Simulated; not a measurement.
A computed series for GaAs: alloy series

Start from GaAs in the zinc blende structure (space group F-43m, No. 216).

```
CELL_PARAMETERS angstrom
      0.00000     2.83335     2.83335
      2.83335     0.00000     2.83335
      2.83335     2.83335     0.00000
ATOMIC_POSITIONS crystal
  As 0.75000 0.75000 0.75000
  Ga 0.00000 0.00000 0.00000
```

The other end (x = 1) is GaP in the zinc blende structure (space group F-43m, No. 216): 20.25 Å³/atom, gap 1.85 eV.

P replaces a fraction x of As; each row is one arrangement (x, atoms in the cell, starting space group or random), fully relaxed.

The values are results of DFT with r2SCAN, PAW potentials and a 500 eV plane-wave cutoff, without spin-orbit coupling, not measurements.

Notes on the quantities. bowing parameter b of this ordering: Eg = [1−x] Eg[0] + x Eg[1] − b x [1−x]. Eg is the smallest gap, direct at Γ in GaAs but indirect in GaP, so b mixes two conduction-band valleys and is not the usual bowing of the direct gap; its negative sign should not be read as such.

| variant | bowing parameter b of this ordering | electron mass | volume per atom | mixing energy |
|---|---|---|---|---|
| base | – | 0.051 mₑ (at Γ) | 22.75 Å³ | – |
| x(P) = 0.25, 8 atoms, Amm2 | -0.2 eV | 0.074 mₑ along a, 0.078 mₑ along b, 0.076 mₑ along c (at Γ) | 22.09 Å³ | +7 meV/atom |
| x(P) = 0.25, 8 atoms, P-4m2 | -0.4 eV | 0.070 mₑ (at Γ) | 22.09 Å³ | +6 meV/atom |
| x(P) = 0.25, 8 atoms, I-42m | -0.6 eV | 0.070 mₑ (at Γ) | 22.08 Å³ | +3 meV/atom |
| x(P) = 0.333, 6 atoms, I-4m2 | -0.5 eV | 0.077 mₑ (at Γ) | 21.88 Å³ | +7 meV/atom |
| x(P) = 0.5, 8 atoms, P-4m2 | -0.7 eV | 0.092 mₑ (at Γ) | 21.46 Å³ | +8 meV/atom |
| x(P) = 0.75, 8 atoms, P-4m2 | -0.4 eV | 0.23 mₑ along c, 0.52 mₑ across (at M) | 20.85 Å³ | +6 meV/atom |

These are small ordered cells, not random alloys; other orderings at the same x differ. Effective masses come from finite differences of ±0.01 Å⁻¹. Stability against distortions was not tested.
